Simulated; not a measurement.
**Pressure series in InSb**

Consider InSb in the zinc blende structure (space group F-43m, No. 216; a = 6.635 Å).

Cell and atoms are relaxed at each pressure.

Method: PBE, PAW, 420 eV (scalar-relativistic without spin-orbit coupling), earlier PAW set.

**Question.** In PBE, with the zinc blende structure kept, only one of these has a band gap. Which?
A) pressure 10 GPa
B) pressure 1.5 GPa
C) pressure 0.3 GPa

**Answer.** A, pressure 10 GPa. Computed: pressure 1.5 GPa: zero; pressure 0.3 GPa: zero; pressure 10 GPa: 0.43 eV

Spin-orbit coupling, missing from the scalar runs, can matter with Sb. Load acts through the strain it causes; cell and atoms are relaxed under it. Stability against distortions was not tested. Tetrahedral semiconductors of this kind turn to denser phases somewhere between about 1 and 50 GPa; those were not computed, and the cell at 10 GPa lies well past the real transition of InSb, which is then a metal. All final runs are without spin polarisation. The zero gaps at low pressure are a failure of PBE: real zinc blende InSb is a narrow-gap semiconductor.
